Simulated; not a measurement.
The parent structure is ZnSiP$_{2}$ in the chalcopyrite structure (space group I-42d, No. 122; a = 5.3529 Å, c = 10.4456 Å).

Now apply this change: every Si is replaced by Sn, then cell and atoms are relaxed.

Levels (PAW, earlier PAW set): PBEsol (420 eV, scalar-relativistic without spin-orbit coupling); PBEsol+SOC (420 eV, spin-orbit coupling included).

The geometry is relaxed with PBEsol.

PBEsol electron mass: 0.070 mₑ along c, 0.065 mₑ across (at Γ)
PBEsol band gap: 0.79 eV
PBEsol width of the top valence band: 1.47 eV

Predict the electron mass, band gap and width of the top valence band from PBEsol+SOC.

The electron mass is still 0.070 mₑ along c, 0.065 mₑ across (at Γ); the band gap shrinks by 0.02 eV to 0.77 eV; the width of the top valence band is nearly the same (1.47 eV against 1.49 eV).

Single points use the geometry relaxed with PBEsol. The spin-orbit shifts are approximate. Effective masses come from finite differences of ±0.01 Å⁻¹. Whether these cells are dynamically stable was not tested.
